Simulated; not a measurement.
O on the 1x1 (111) surface of fcc Pd, one in a 2x2 cell, started at the site 'bridge Pd-Pd (span 2.8 Å)'

Calculation: PBE (plane waves to 420 eV, PAW).

Slab: 17 atoms, 6.8 Å thick at the start under the adsorbate (thin: gaps and levels are the slab's own); k 6x6x1, smearing 0.1 eV, dipole-corrected; 8 atoms held, the rest relaxed; held to the start's symmetry, so lower structures may exist; no spin, no spin-orbit, no U, no dispersion correction. At the end it is bonded to 3 Pd. In PBE it is, or lies within 0.03 eV of, the lowest of the starts that converged.

| Property | Value |
|---|---|
| adsorption energy against ½ O2(g) | -1.38 eV |
| work function of the top face | 5.73 eV |
| change of the work function | 0.49 eV |
| change of the step from the bottom to the top vacuum level, against the clean slab | 0.51 eV |
| energy released by relaxation | 0.93 eV |
| height of the binding atom over the mean of the host atoms within 0.3 Å of the top one | 1.142 Å |
| nearest host atoms of the binding atom | Pd at 2.00 Å, Pd at 2.00 Å, Pd at 2.00 Å |
| largest move of a host atom | 0.08 Å |
| note | in the relaxation the adsorbate left its starting site by 0.8 Å |
| cost | around 16 core-minutes (rough) |

A negative adsorption energy means that the adsorbate is more stable on the surface than in its reference.
